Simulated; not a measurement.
Consider this model of molten Te₂₀Se₅O₃₀. The frame is taken from the liquid, at a set temperature of 2100 K (mean kinetic temperature of the stretch 2159 K), run with the CHGNet potential and a short-range wall. O atoms were pushed apart under 1.9 Å during the dynamics, to hinder bonds among them. The volume is set by the preparation, not predicted. It is a model cell: composition and starting density were chosen by hand, and all elements were melted together. Levels lie close to the Fermi energy in this frame, and no moments were tried. The stretch lasted under a few ps.

```xyz
55
Lattice="9.9868 0.0000 0.0000 0.0000 9.9868 0.0000 0.0000 0.0000 9.9868" Properties=species:S:1:pos:R:3 pbc="T T T"
Te     1.2239     1.9087     3.4547
Te     9.7544     8.2949     7.1807
Te     6.8762     2.9053     9.7797
Te     1.7179     9.4071     1.8916
Te     4.8886     4.8644     6.9269
Te     3.3615     3.8134     1.3008
Te     0.0763     2.7682     9.5322
Te     5.0701     3.8606     3.9861
Te     0.6239     6.0073     3.4338
Te     1.9373     3.8164     6.4272
Te     3.8848     6.7621     9.7818
Te     7.3295     6.4509     5.7353
Te     8.4618     9.8260     0.5482
Te     5.5754     1.3700     6.2891
Te     6.2462     8.2483     3.6001
Te     7.5725     5.9074     1.8658
Te     3.1398     7.9841     4.9822
Te     2.6305     9.7825     8.0621
Te     6.5604     8.4651     8.4991
Te     8.0348     2.1180     3.4297
Se     4.1595     2.0671     8.5734
Se     0.1033     5.5738     0.6457
Se     8.6448     4.8284     8.0348
Se     1.8377     4.7581     8.6070
Se     8.3025     1.6086     8.2362
O      0.1841     2.4044     5.2604
O      3.1572     4.3499     3.0713
O      6.5278     9.8544     9.6605
O      7.6917     4.0393     3.0463
O      2.7119     6.9035     1.0090
O      6.0549     0.1178     4.8040
O      5.9478     6.1781     2.6283
O      5.3097     5.4102     5.1074
O      9.5440     2.2768     2.1405
O      4.3437     8.3831     3.2434
O      7.1545     8.5230     2.0722
O      2.8936     0.7387     2.7661
O      2.3568     9.6664     5.1298
O      6.9966     1.9871     1.8091
O      1.3630     5.7852     5.1868
O      6.5280     2.8775     5.0732
O      8.6354     8.1859     9.4627
O      0.1063     8.0020     5.3989
O      1.3344     0.1685     0.0783
O      3.1955     5.9679     7.0123
O      5.8421     6.6005     7.2381
O      5.7535     7.1780     0.1410
O      0.2817     9.8576     3.1746
O      0.8873     9.9819     7.5528
O      7.9507     9.3517     7.0374
O      3.6484     3.5573     5.4162
O      8.6650     5.9879     3.8818
O      1.6217     7.8836     3.6635
O      3.3656     8.2685     9.0641
O      5.2811     9.8678     7.5359
```

Level of theory: PBE, scalar-relativistic without spin-orbit coupling (plane waves to 420 eV, PAW). Sampling: the zone centre alone; Fermi-Dirac width 0.1 eV; no spin polarisation. One k-point is coarse where levels lie close to the Fermi energy, as here: forces can move by some tenths of an eV/Å on a denser mesh.

Q: What static pressure (without the ions' kinetic part) does the frame have on this sampling and cutoff?

A: 8.29 GPa

Q: List the forces that the calculation returns.

A: 
```json
[
 {"atom": "Te1", "Fx": "-1.77", "Fy": "0.36", "Fz": "1.55"},
 {"atom": "Te2", "Fx": "-1.47", "Fy": "-0.17", "Fz": "-1.00"},
 {"atom": "Te3", "Fx": "-1.30", "Fy": "2.15", "Fz": "1.35"},
 {"atom": "Te4", "Fx": "1.43", "Fy": "-1.67", "Fz": "-0.38"},
 {"atom": "Te5", "Fx": "-1.41", "Fy": "1.67", "Fz": "2.35"},
 {"atom": "Te6", "Fx": "0.01", "Fy": "-1.28", "Fz": "-3.61"},
 {"atom": "Te7", "Fx": "1.97", "Fy": "2.09", "Fz": "1.04"},
 {"atom": "Te8", "Fx": "0.51", "Fy": "-0.61", "Fz": "-2.46"},
 {"atom": "Te9", "Fx": "0.77", "Fy": "0.51", "Fz": "0.27"},
 {"atom": "Te10", "Fx": "-2.56", "Fy": "-0.48", "Fz": "-1.66"},
 {"atom": "Te11", "Fx": "5.55", "Fy": "-7.07", "Fz": "-2.31"},
 {"atom": "Te12", "Fx": "2.90", "Fy": "-0.56", "Fz": "1.47"},
 {"atom": "Te13", "Fx": "-0.89", "Fy": "-0.66", "Fz": "-0.32"},
 {"atom": "Te14", "Fx": "0.78", "Fy": "-1.36", "Fz": "-0.43"},
 {"atom": "Te15", "Fx": "-2.01", "Fy": "1.15", "Fz": "2.77"},
 {"atom": "Te16", "Fx": "2.09", "Fy": "-2.10", "Fz": "-1.65"},
 {"atom": "Te17", "Fx": "-1.50", "Fy": "1.32", "Fz": "-1.47"},
 {"atom": "Te18", "Fx": "2.83", "Fy": "1.36", "Fz": "0.14"},
 {"atom": "Te19", "Fx": "0.15", "Fy": "-1.54", "Fz": "-2.60"},
 {"atom": "Te20", "Fx": "-0.42", "Fy": "1.80", "Fz": "-0.53"},
 {"atom": "Se21", "Fx": "-0.88", "Fy": "1.26", "Fz": "1.18"},
 {"atom": "Se22", "Fx": "0.13", "Fy": "0.04", "Fz": "0.02"},
 {"atom": "Se23", "Fx": "-0.13", "Fy": "-0.01", "Fz": "-0.38"},
 {"atom": "Se24", "Fx": "-0.41", "Fy": "0.75", "Fz": "2.18"},
 {"atom": "Se25", "Fx": "-0.57", "Fy": "-1.98", "Fz": "-2.10"},
 {"atom": "O26", "Fx": "0.83", "Fy": "-0.48", "Fz": "-2.36"},
 {"atom": "O27", "Fx": "-0.36", "Fy": "1.22", "Fz": "2.50"},
 {"atom": "O28", "Fx": "1.03", "Fy": "2.69", "Fz": "3.20"},
 {"atom": "O29", "Fx": "-0.73", "Fy": "-0.37", "Fz": "0.32"},
 {"atom": "O30", "Fx": "-4.13", "Fy": "0.54", "Fz": "5.90"},
 {"atom": "O31", "Fx": "-0.07", "Fy": "-0.14", "Fz": "-0.51"},
 {"atom": "O32", "Fx": "-2.50", "Fy": "0.14", "Fz": "2.23"},
 {"atom": "O33", "Fx": "-0.95", "Fy": "0.84", "Fz": "-1.05"},
 {"atom": "O34", "Fx": "1.55", "Fy": "-0.21", "Fz": "1.01"},
 {"atom": "O35", "Fx": "-0.39", "Fy": "-0.37", "Fz": "0.67"},
 {"atom": "O36", "Fx": "1.97", "Fy": "0.79", "Fz": "-2.09"},
 {"atom": "O37", "Fx": "-1.10", "Fy": "-0.03", "Fz": "-0.93"},
 {"atom": "O38", "Fx": "1.54", "Fy": "-0.08", "Fz": "1.38"},
 {"atom": "O39", "Fx": "-0.84", "Fy": "-2.07", "Fz": "-0.95"},
 {"atom": "O40", "Fx": "0.48", "Fy": "-1.27", "Fz": "0.67"},
 {"atom": "O41", "Fx": "-0.43", "Fy": "0.85", "Fz": "-0.29"},
 {"atom": "O42", "Fx": "-0.57", "Fy": "1.02", "Fz": "1.11"},
 {"atom": "O43", "Fx": "-0.93", "Fy": "0.69", "Fz": "1.10"},
 {"atom": "O44", "Fx": "-0.01", "Fy": "0.44", "Fz": "0.07"},
 {"atom": "O45", "Fx": "1.86", "Fy": "-1.35", "Fz": "-0.82"},
 {"atom": "O46", "Fx": "-0.42", "Fy": "-0.94", "Fz": "-0.59"},
 {"atom": "O47", "Fx": "0.18", "Fy": "0.53", "Fz": "0.18"},
 {"atom": "O48", "Fx": "0.48", "Fy": "2.39", "Fz": "-0.80"},
 {"atom": "O49", "Fx": "-3.85", "Fy": "0.32", "Fz": "-1.02"},
 {"atom": "O50", "Fx": "1.61", "Fy": "-0.74", "Fz": "0.37"},
 {"atom": "O51", "Fx": "1.60", "Fy": "-0.73", "Fz": "0.00"},
 {"atom": "O52", "Fx": "0.55", "Fy": "1.40", "Fz": "0.01"},
 {"atom": "O53", "Fx": "1.06", "Fy": "-2.27", "Fz": "-0.76"},
 {"atom": "O54", "Fx": "-1.01", "Fy": "4.68", "Fz": "-2.18"},
 {"atom": "O55", "Fx": "-0.24", "Fy": "-2.46", "Fz": "0.16"}
]
```
(forces in eV/Å)
